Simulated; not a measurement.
Consider this model of partly ordered Al30O49 on hcp Ru (0001). The frame is taken from a snapshot of dynamics held at 300 K (mean kinetic temperature of the stretch 336 K), run with the CHGNet potential and a short-range wall. O atoms were pushed apart under 1.9 Å during the dynamics, to hinder bonds among them. The film was packed at a set density and make-up, and crystal atoms are held in the hot stages. The stretch lasted under a few ps.

```
CELL_PARAMETERS angstrom
      8.16420     0.00000     0.00000
      0.00000     9.42721     0.00000
      0.00000     0.00000    20.22639
ATOMIC_POSITIONS crystal
  Ru 0.09886 0.09925 0.01039
  Ru 0.00971 0.34865 0.02009
  Ru 0.15175 0.59018 0.01438
  Ru 0.97369 0.82523 0.01446
  Ru 0.45128 0.09514 0.01812
  Ru 0.32993 0.33110 0.01703
  Ru 0.44644 0.59262 0.01152
  Ru 0.29852 0.87671 0.00706
  Ru 0.78807 0.10384 0.01818
  Ru 0.65055 0.34446 0.01052
  Ru 0.81049 0.58295 0.00933
  Ru 0.63231 0.82237 0.02542
  Ru 0.97409 0.17294 0.12092
  Ru 0.16544 0.43652 0.12427
  Ru 0.96784 0.68174 0.11839
  Ru 0.15477 0.92762 0.11233
  Ru 0.29714 0.17970 0.11808
  Ru 0.48054 0.43340 0.12040
  Ru 0.30340 0.69279 0.11478
  Ru 0.47929 0.93664 0.12107
  Ru 0.63873 0.17615 0.12208
  Ru 0.82810 0.42889 0.11585
  Ru 0.64148 0.66588 0.11961
  Ru 0.81822 0.93435 0.11614
  Ru 0.15970 0.08654 0.22284
  Ru 0.00273 0.33923 0.22434
  Ru 0.14533 0.58984 0.22454
  Ru 0.99904 0.83947 0.22343
  Ru 0.48126 0.08947 0.22970
  Ru 0.34511 0.32863 0.23209
  Ru 0.46307 0.58693 0.22150
  Ru 0.31848 0.84875 0.22757
  Ru 0.81714 0.09998 0.23124
  Ru 0.67520 0.34888 0.22740
  Ru 0.81887 0.58899 0.23464
  Ru 0.65285 0.83684 0.22103
  Ru 0.99095 0.16941 0.33205
  Ru 0.16923 0.40877 0.32934
  Ru 0.97093 0.68111 0.34084
  Ru 0.14996 0.91512 0.33384
  Ru 0.31043 0.16753 0.33485
  Ru 0.51455 0.42865 0.33464
  Ru 0.31809 0.65172 0.33459
  Ru 0.49726 0.93492 0.33473
  Ru 0.65401 0.19330 0.32991
  Ru 0.84186 0.42826 0.33623
  Ru 0.65136 0.69224 0.32929
  Ru 0.81264 0.92949 0.33429
  Al 0.50557 0.80602 0.72583
  Al 0.30440 0.79808 0.84974
  Al 0.81321 0.47426 0.58403
  Al 0.82700 0.61807 0.71252
  Al 0.87566 0.32994 0.73061
  Al 0.65117 0.99967 0.51603
  Al 0.34700 0.39633 0.73551
  Al 0.21621 0.46871 0.58585
  Al 0.98403 0.89972 0.75998
  Al 0.64442 0.56899 0.82747
  Al 0.33910 0.25618 0.48046
  Al 0.85236 0.14448 0.63052
  Al 0.02128 0.03823 0.48841
  Al 0.99032 0.86432 0.60709
  Al 0.50809 0.30503 0.86413
  Al 0.67743 0.77053 0.57976
  Al 0.52299 0.10592 0.66652
  Al 0.49795 0.56355 0.48859
  Al 0.71212 0.83506 0.87522
  Al 0.19750 0.17226 0.63178
  Al 0.99708 0.58759 0.83228
  Al 0.69376 0.26835 0.48221
  Al 0.22071 0.72896 0.47425
  Al 0.70331 0.08929 0.78055
  Al 0.21152 0.08411 0.86378
  Al 0.23569 0.44445 0.86828
  Al 0.88967 0.28603 0.87462
  Al 0.01180 0.48471 0.46646
  Al 0.19430 0.65934 0.70572
  Al 0.34713 0.85014 0.58810
  O  0.20048 0.40392 0.44058
  O  0.70520 0.20125 0.70279
  O  0.84546 0.48296 0.78460
  O  0.73392 0.93231 0.94720
  O  0.70566 0.37387 0.89099
  O  0.28810 0.25379 0.84928
  O  0.95325 0.97115 0.68105
  O  0.32902 0.75371 0.76116
  O  0.55140 0.98554 0.73532
  O  0.67602 0.59430 0.54032
  O  0.36457 0.24748 0.68869
  O  0.20322 0.11554 0.44377
  O  0.02577 0.26273 0.67055
  O  0.02524 0.66874 0.44776
  O  0.00638 0.70206 0.74893
  O  0.67584 0.05032 0.60382
  O  0.16829 0.87886 0.52285
  O  0.65488 0.69228 0.75307
  O  0.14845 0.95021 0.80990
  O  0.51996 0.15326 0.49273
  O  0.51470 0.38473 0.46901
  O  0.18020 0.77381 0.63658
  O  0.81761 0.66806 0.86892
  O  0.79083 0.45805 0.66878
  O  0.58138 0.13980 0.84798
  O  0.90596 0.20813 0.79715
  O  0.51634 0.77972 0.64149
  O  0.83954 0.39176 0.44687
  O  0.51367 0.84257 0.52584
  O  0.03744 0.15046 0.91051
  O  0.18903 0.47584 0.78002
  O  0.31730 0.94600 0.91080
  O  0.39836 0.69040 0.42654
  O  0.85445 0.71425 0.63438
  O  0.18332 0.65549 0.87992
  O  0.76067 0.30339 0.56511
  O  0.02012 0.48575 0.55571
  O  0.50918 0.42832 0.79209
  O  0.51914 0.74146 0.86518
  O  0.80783 0.09935 0.46902
  O  0.25740 0.29383 0.56529
  O  0.80853 0.92758 0.80822
  O  0.29772 0.50794 0.66728
  O  0.02122 0.43314 0.89058
  O  0.02238 0.09618 0.57544
  O  0.84276 0.86709 0.53471
  O  0.40489 0.44028 0.91912
  O  0.34332 0.02645 0.62275
  O  0.31232 0.60066 0.53346
```

These are PBE, scalar-relativistic without spin-orbit coupling (plane waves to 420 eV, PAW) values and carry that method's errors. Sampling: a 2×2×1 Γ-centred mesh; Fermi-Dirac width 0.1 eV; no spin polarisation.

**Question.** What static pressure (without the ions' kinetic part) does the frame have on this sampling and cutoff?

**Answer.** 0.18 GPa

**Question.** Give the DFT forces beside those of the CHGNet potential, and the mean absolute difference of the components.

**Answer.** 
| atom | Fx | Fy | Fz | Fx CHGNet | Fy CHGNet | Fz CHGNet |
|---|---|---|---|---|---|---|
| Ru1 | 1.37 | -0.47 | -0.22 | 0.29 | -0.15 | -0.53 |
| Ru2 | -1.70 | 0.77 | -0.25 | -0.73 | 0.23 | -0.13 |
| Ru3 | -1.62 | 0.99 | 0.61 | -0.56 | 0.55 | -0.11 |
| Ru4 | -0.20 | 1.42 | -0.10 | -0.10 | 0.33 | 0.04 |
| Ru5 | 1.96 | 0.05 | 0.07 | 0.85 | 0.00 | -0.45 |
| Ru6 | -0.72 | 1.51 | -0.28 | -0.36 | 0.45 | -0.58 |
| Ru7 | 2.23 | -0.33 | -0.10 | 0.86 | -0.11 | 0.02 |
| Ru8 | 0.97 | -1.56 | 0.24 | 0.32 | -1.07 | -0.41 |
| Ru9 | -0.01 | -0.97 | -0.55 | -0.22 | -0.14 | -0.57 |
| Ru10 | 0.51 | 0.26 | 0.71 | 0.72 | 0.23 | 0.47 |
| Ru11 | -0.06 | 0.11 | 0.97 | -0.50 | 0.05 | 0.30 |
| Ru12 | 0.03 | 1.95 | -1.70 | -0.15 | 0.48 | -0.79 |
| Ru13 | -0.34 | 0.68 | -0.47 | -0.20 | 0.44 | 0.37 |
| Ru14 | -0.25 | -0.88 | -1.19 | -0.06 | -0.19 | -0.15 |
| Ru15 | 0.60 | -1.03 | -0.24 | -0.10 | -0.50 | 0.16 |
| Ru16 | -1.70 | 0.38 | 0.87 | -0.60 | 0.19 | 0.63 |
| Ru17 | 0.99 | -0.51 | 0.06 | 0.21 | 0.05 | 0.48 |
| Ru18 | 0.82 | -1.34 | -0.90 | 0.73 | -0.60 | -0.50 |
| Ru19 | 0.46 | -0.69 | 0.39 | 0.31 | -0.23 | 0.13 |
| Ru20 | -0.46 | -1.14 | -0.16 | 0.18 | -0.39 | 0.21 |
| Ru21 | 0.14 | 1.19 | -0.66 | -0.20 | 0.77 | 0.06 |
| Ru22 | -0.58 | 0.09 | 0.13 | -0.31 | 0.05 | 0.11 |
| Ru23 | 0.29 | -0.65 | 0.29 | 0.42 | -0.20 | 0.50 |
| Ru24 | 0.04 | -0.79 | 1.28 | 0.13 | -0.27 | 0.61 |
| Ru25 | -1.38 | -0.01 | 1.72 | -0.74 | -0.12 | 0.84 |
| Ru26 | -0.95 | 0.21 | 0.96 | -0.19 | 0.05 | 0.28 |
| Ru27 | -0.14 | 0.87 | 1.09 | -0.07 | 0.50 | 0.77 |
| Ru28 | -1.23 | 0.37 | 1.26 | -0.78 | 0.20 | 0.63 |
| Ru29 | 0.61 | -0.18 | 0.85 | 0.50 | -0.10 | 0.11 |
| Ru30 | -1.35 | 1.12 | -0.55 | -0.37 | 0.52 | -0.14 |
| Ru31 | 1.68 | 0.93 | 1.68 | 0.64 | 0.44 | 0.90 |
| Ru32 | 0.39 | -1.11 | 0.36 | 0.15 | -0.57 | 0.78 |
| Ru33 | 0.26 | -1.00 | -0.27 | 0.09 | -0.93 | -0.13 |
| Ru34 | -1.25 | 0.18 | 0.22 | -0.41 | 0.09 | -0.38 |
| Ru35 | 0.11 | 0.88 | -0.99 | -0.21 | 0.30 | -0.60 |
| Ru36 | 0.07 | 0.68 | 1.31 | 0.42 | 0.18 | 0.35 |
| Ru37 | -0.24 | -0.29 | -0.80 | 0.16 | -0.14 | -0.22 |
| Ru38 | 0.37 | 1.18 | 1.23 | 0.15 | 0.69 | 0.51 |
| Ru39 | 1.17 | 0.48 | -0.22 | 0.64 | 0.15 | -0.61 |
| Ru40 | 0.21 | 0.76 | -0.95 | 0.16 | 0.07 | -0.49 |
| Ru41 | 0.28 | -0.77 | -0.06 | -0.24 | -0.26 | 0.36 |
| Ru42 | -0.95 | -0.19 | -0.62 | -0.23 | 0.03 | -0.37 |
| Ru43 | 0.32 | 1.66 | -1.45 | -0.17 | 0.67 | -0.78 |
| Ru44 | -0.33 | -0.44 | -1.37 | 0.05 | -0.39 | -0.61 |
| Ru45 | 0.14 | -1.99 | -0.03 | -0.36 | -0.63 | 0.11 |
| Ru46 | -0.62 | -0.93 | 0.06 | -0.01 | -0.14 | 0.08 |
| Ru47 | -0.55 | -1.29 | -0.56 | -0.25 | -0.37 | -0.33 |
| Ru48 | 0.81 | 0.11 | -1.07 | 0.01 | -0.13 | -0.60 |
| Al49 | 1.70 | 0.98 | -0.88 | 1.59 | 0.99 | -0.54 |
| Al50 | 0.39 | 0.12 | -0.39 | 0.31 | 0.07 | 0.00 |
| Al51 | -0.26 | 0.50 | 0.17 | -0.06 | 0.42 | 0.00 |
| Al52 | -1.66 | 0.32 | -1.44 | -1.16 | 0.19 | -1.08 |
| Al53 | -0.33 | -0.39 | -1.49 | -0.16 | -0.33 | -1.24 |
| Al54 | -0.24 | 0.39 | 0.70 | -0.11 | 0.69 | 0.24 |
| Al55 | 0.30 | -0.21 | -0.44 | 0.29 | -0.04 | -0.03 |
| Al56 | 1.15 | 0.42 | 0.68 | 1.08 | 0.41 | 0.53 |
| Al57 | 0.15 | 0.60 | -0.21 | 0.16 | 0.34 | 0.02 |
| Al58 | 0.19 | 0.43 | -0.86 | 0.22 | 0.24 | -0.19 |
| Al59 | -1.16 | 0.35 | 0.65 | -1.03 | 0.10 | 0.27 |
| Al60 | 0.54 | 1.06 | -0.29 | 0.54 | 1.05 | -0.34 |
| Al61 | 0.50 | -0.09 | 1.65 | 0.62 | 0.14 | 0.76 |
| Al62 | -0.01 | -0.43 | -0.29 | 0.09 | -0.23 | -0.47 |
| Al63 | 0.05 | -0.43 | -0.36 | 0.08 | -0.18 | -0.09 |
| Al64 | 0.83 | -1.48 | 0.65 | 0.76 | -1.27 | 0.44 |
| Al65 | -0.94 | 0.12 | -0.31 | -0.64 | 0.08 | -0.31 |
| Al66 | 0.35 | 1.09 | 0.55 | 0.22 | 0.69 | -0.04 |
| Al67 | -0.15 | -0.57 | -1.41 | -0.05 | -0.33 | -0.48 |
| Al68 | 0.22 | 0.15 | -0.52 | 0.04 | 0.32 | -0.70 |
| Al69 | 0.18 | -0.11 | 0.44 | 0.19 | -0.09 | 0.74 |
| Al70 | 0.71 | 0.63 | 1.18 | 0.51 | 0.48 | 0.68 |
| Al71 | -0.74 | -0.02 | 0.53 | -0.53 | 0.05 | 0.10 |
| Al72 | 0.12 | 0.07 | 0.27 | -0.05 | 0.12 | 0.57 |
| Al73 | -0.82 | 0.31 | 0.33 | -0.43 | 0.41 | 0.68 |
| Al74 | -1.55 | -0.08 | -0.88 | -1.16 | 0.08 | -0.23 |
| Al75 | 1.30 | -0.77 | 0.38 | 0.99 | -0.47 | 0.84 |
| Al76 | 1.19 | -0.17 | 0.28 | 0.96 | -0.18 | 0.24 |
| Al77 | 1.69 | -0.14 | 0.42 | 1.26 | -0.32 | 0.29 |
| Al78 | 0.25 | 0.89 | 0.67 | -0.03 | 0.69 | 0.31 |
| O79 | -0.46 | -0.28 | -1.13 | -0.22 | -0.19 | -0.16 |
| O80 | 0.96 | 0.01 | 0.53 | 0.85 | -0.09 | 0.44 |
| O81 | 0.15 | 0.58 | 0.02 | 0.13 | 0.59 | -0.25 |
| O82 | 0.68 | 0.17 | 1.03 | 0.13 | 0.07 | 0.12 |
| O83 | -0.93 | 0.87 | 1.58 | -0.48 | 0.78 | 0.60 |
| O84 | 0.66 | 0.45 | -0.23 | 0.32 | 0.28 | -0.48 |
| O85 | -0.24 | 0.35 | 0.15 | -0.21 | 0.29 | 0.10 |
| O86 | -1.55 | -0.87 | 0.29 | -1.63 | -0.80 | 0.18 |
| O87 | -0.42 | 0.16 | 0.02 | -0.38 | 0.20 | -0.18 |
| O88 | -0.71 | -0.19 | -0.42 | -0.50 | -0.06 | -0.13 |
| O89 | 0.54 | -2.12 | -0.21 | 0.53 | -2.19 | -0.31 |
| O90 | -0.86 | 0.14 | -0.59 | -0.84 | 0.23 | 0.32 |
| O91 | -0.82 | -0.15 | 0.45 | -0.79 | -0.26 | 0.43 |
| O92 | 0.05 | -0.38 | -1.23 | 0.28 | -0.39 | -0.38 |
| O93 | 0.16 | 0.42 | 1.05 | 0.06 | 0.50 | 0.92 |
| O94 | -0.92 | -0.75 | -0.47 | -0.86 | -0.73 | -0.29 |
| O95 | 0.07 | -0.14 | -0.60 | 0.14 | -0.09 | -0.02 |
| O96 | 1.02 | -1.57 | 0.61 | 0.92 | -1.53 | 0.24 |
| O97 | 0.56 | -0.55 | -0.02 | 0.29 | -0.57 | -0.28 |
| O98 | 0.07 | -2.72 | -0.26 | 0.15 | -2.46 | 0.03 |
| O99 | -0.41 | 1.62 | -1.50 | -0.42 | 1.33 | -0.65 |
| O100 | -0.62 | -0.13 | -0.14 | -0.39 | -0.13 | -0.09 |
| O101 | 0.00 | 0.24 | 1.15 | -0.06 | 0.12 | 0.39 |
| O102 | 0.59 | 0.65 | 0.85 | 0.30 | 0.68 | 0.87 |
| O103 | 0.79 | -1.08 | -0.08 | 0.83 | -0.93 | -0.42 |
| O104 | -0.91 | -0.55 | -0.11 | -0.88 | -0.48 | -0.44 |
| O105 | -0.58 | -0.39 | -0.80 | -0.51 | -0.35 | -0.74 |
| O106 | -0.51 | 0.08 | -2.10 | -0.41 | -0.06 | -1.02 |
| O107 | 0.63 | 1.25 | -0.76 | 0.54 | 1.19 | -0.32 |
| O108 | -0.68 | -0.49 | 1.40 | -0.52 | -0.32 | 0.62 |
| O109 | -1.38 | 1.04 | 1.05 | -1.29 | 1.04 | 0.85 |
| O110 | -0.09 | 0.03 | 0.09 | 0.03 | -0.08 | -0.48 |
| O111 | 0.85 | -0.44 | -0.22 | 0.44 | -0.51 | 0.27 |
| O112 | -0.46 | 0.09 | 0.09 | -0.39 | 0.12 | 0.05 |
| O113 | -0.69 | -0.59 | -0.34 | -0.55 | -0.46 | -0.73 |
| O114 | -0.08 | -1.29 | -0.05 | -0.04 | -1.34 | 0.18 |
| O115 | -1.14 | 0.82 | -0.34 | -1.03 | 0.72 | -0.08 |
| O116 | 0.47 | 0.66 | 0.90 | 0.37 | 0.58 | 0.32 |
| O117 | 0.34 | -0.28 | 0.26 | 0.27 | -0.30 | -0.05 |
| O118 | 1.17 | -0.48 | -0.98 | 0.81 | -0.45 | -0.25 |
| O119 | 1.07 | -0.22 | -1.13 | 0.80 | -0.36 | -0.74 |
| O120 | -0.28 | 0.28 | 0.56 | -0.15 | 0.40 | 0.22 |
| O121 | -1.20 | 1.46 | -1.01 | -0.83 | 1.41 | -0.99 |
| O122 | 0.60 | -0.18 | 0.59 | 0.54 | 0.17 | -0.37 |
| O123 | 0.40 | -1.05 | -0.65 | 0.32 | -0.83 | -0.31 |
| O124 | -0.57 | 0.80 | 0.02 | -0.62 | 0.63 | 0.27 |
| O125 | 0.70 | 0.45 | 1.76 | 0.62 | 0.18 | 0.58 |
| O126 | -0.15 | 0.33 | 0.13 | -0.03 | 0.31 | 0.21 |
| O127 | 0.03 | 0.14 | 0.44 | 0.00 | -0.06 | 0.69 |
(forces in eV/Å)
Mean absolute difference 0.318 eV/Å against an r.m.s. DFT component of 0.81 eV/Å.
